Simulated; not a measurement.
CoSn (P6/mmm, No. 191) was calculated with PBEsol (plane waves, PAW).

Settings: plane-wave cutoff 520 eV, 12×12×16 k mesh (along the axes of the cell as run), Fermi–Dirac smearing of 0.041 eV width, no spin polarisation, scalar-relativistic PAW data made under PBE.

Computed at the level's own relaxed cell.

Hill averages of the elastic tensor: K = 145.7 GPa, G = 81.1 GPa. Volume 16.394 Å³/atom, mean atomic mass 88.822 u.

Q: Work out the density, the sound velocities of a polycrystal and the elastic Debye temperature, and Pugh's ratio at this level.

A: ρ = 1.66054 × 88.822/16.394 = 8.997 g/cm³. v_l = √[(K + 4G/3)/ρ] = 5.312 km/s and v_t = √(G/ρ) = 3.002 km/s. The mean follows from 3/v_m³ = 1/v_l³ + 2/v_t³: v_m = 3.339 km/s. Θ_D = (ħ/k_B) v_m (6π²/V)^(1/3) = 76.38 K Å s/km × 3.339 × 1.5343 Å⁻¹ = 391 K, counting all atoms of the cell. K/G = 1.80, to be set beside Pugh's rough bound of 1.75 between brittle and ductile metals.

The program is a code for electronic structure.
